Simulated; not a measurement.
A bare W wire along [110], 15 atoms a period, relaxed period 4.255 Å, atoms relaxed at each strain.

```json
[
 {"strain": "-0.015", "energy (meV a period)": "+34.2", "axial force (nN)": "-1.61"},
 {"strain": "+0.015", "energy (meV a period)": "+28.6", "axial force (nN)": "+1.46"}
]
```

The numbers are results of PBE (plane waves to 420 eV, PAW), not measurements. Mesh 1×1×14. No spin polarisation, so a magnetic state wasn't tested. One-dimensional cell, images about 11 Å apart. An idealised model, cut from the bulk lattice. It keeps the symmetry and period of its start, so it need not be a minimum against all distortions. Values not marked SOC lack spin–orbit coupling. Buckling under compression is shut out by symmetry and the short period. Energies are free energies at a Fermi–Dirac width of 0.05 eV, from the unstrained cell.

Largest distance between nuclei across the axis 7.3 Å.

Work out the axial stiffness dF/dε in two ways, and what it means for a modulus.

From the forces: (+1.46 − (-1.61))/0.030 = 102 nN. From the energies: (E₊ + E₋)/(ε² c) = 0.0628 eV/(0.015² × 4.255 Å) = 65.6 eV/Å = 105 nN. The two agree to within 3 %. A modulus needs an area, which is a convention at this size: a disc as wide as the nuclei (7.3 Å) gives 244 GPa, one 2.5 Å wider 135 GPa.
